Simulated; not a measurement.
A 47-atom cell of Ru vacancy + Al on the Ru site in hcp Ru, charge 0, off equilibrium (a step of a relaxation). Calculation: PBE, PAW (plane waves to 420 eV). 4×4×4 shifted k-points, no spin polarisation. The relaxation began from host sites. No random moves were made, so the site's symmetry is held.

```
47
Lattice="8.164 0.000 0.000 0.000 9.427 0.000 0.000 0.000 8.586" Properties=species:S:1:pos:R:3 pbc="T T T"
Ru     0.000     3.143     3.220
Ru     1.361     0.786     3.220
Al     1.361     3.928     1.073
Ru     0.000     1.571     5.366
Ru     0.000     3.143     7.513
Ru     1.361     0.786     7.513
Ru     1.361     3.928     5.366
Ru     0.000     6.284     1.073
Ru     0.000     7.856     3.220
Ru     1.361     5.500     3.220
Ru     1.361     8.641     1.073
Ru     0.000     6.284     5.366
Ru     0.000     7.856     7.513
Ru     1.361     5.500     7.513
Ru     1.361     8.641     5.366
Ru     2.721     1.571     1.073
Ru     2.721     3.143     3.220
Ru     4.082     0.786     3.220
Ru     4.082     3.928     1.073
Ru     2.721     1.571     5.366
Ru     2.721     3.143     7.513
Ru     4.082     0.786     7.513
Ru     4.082     3.928     5.366
Ru     2.721     6.284     1.073
Ru     2.721     7.856     3.220
Ru     4.082     5.500     3.220
Ru     4.082     8.641     1.073
Ru     2.721     6.284     5.366
Ru     2.721     7.856     7.513
Ru     4.082     5.500     7.513
Ru     4.082     8.641     5.366
Ru     5.443     1.571     1.073
Ru     5.443     3.143     3.220
Ru     6.803     0.786     3.220
Ru     6.803     3.928     1.073
Ru     5.443     1.571     5.366
Ru     5.443     3.143     7.513
Ru     6.803     0.786     7.513
Ru     6.803     3.928     5.366
Ru     5.443     6.284     1.073
Ru     5.443     7.856     3.220
Ru     6.803     5.500     3.220
Ru     6.803     8.641     1.073
Ru     5.443     6.284     5.366
Ru     5.443     7.856     7.513
Ru     6.803     5.500     7.513
Ru     6.803     8.641     5.366
```

Question: Which atoms (counted from 1) feel the largest forces, and how much energy is released by the end of this relaxation?

Answer: 
| atom | Fx | Fy | Fz | size (eV/Å) |
|---|---|---|---|---|
| Ru16 | 0.38 | -0.50 | 0.00 | 0.63 |
| Ru19 | 0.53 | 0.16 | 0.00 | 0.55 |
| Ru5 | -0.16 | -0.41 | -0.34 | 0.55 |
| Ru1 | -0.16 | -0.41 | 0.34 | 0.55 |
Relaxation lowers the energy by 0.16 eV.
